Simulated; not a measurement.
Take SnO (space group P4/nmm, No. 129; layered, stacked along the Cartesian z axis) as the base.

```cif
data_O2Sn2
_chemical_formula_sum 'Sn2 O2'
_space_group_name_H-M_alt 'P 1'
_space_group_IT_number 1
_cell_length_a 3.79344
_cell_length_b 3.79344
_cell_length_c 4.76425
_cell_angle_alpha 90.000
_cell_angle_beta 90.000
_cell_angle_gamma 90.000
loop_
_space_group_symop_operation_xyz
  'x, y, z'
loop_
_atom_site_label
_atom_site_type_symbol
_atom_site_fract_x
_atom_site_fract_y
_atom_site_fract_z
_atom_site_occupancy
Sn1 Sn 0.00000 0.50000 0.74060 1
Sn2 Sn 0.50000 0.00000 0.25940 1
O1 O 0.50000 0.50000 0.50000 1
O2 O 0.00000 0.00000 0.50000 1
```

The values are results of plane-wave PAW DFT at the r2SCAN+rVV10 level (unnamed code 500 eV), spin-orbit coupling left out, not measurements.

Base values:

```
Property         Value
-------------  -------
Gap            0.01 eV
Pressure       0.0 GPa
```

One thing is altered: every lattice vector is stretched by 0.51 %, atoms relaxed at fixed cell.

### Question
What does the calculation give for the size and character of the gap after the change?

### Answer
The gap widens from 0.01 to 0.15 eV. It is indirect, from close to Γ to M.

### Question
How does this affect the pressure?

### Answer
The pressure (mean of the normal stresses, compression positive) goes from zero to -0.8 GPa.

The base cell is relaxed, and only the changed cell carries an imposed strain. Stability against distortions was not tested. The base started in Cmce and relaxed to P4/nmm at this level. The final runs are not spin-polarised. The small gap of SnO can change with the level of theory.
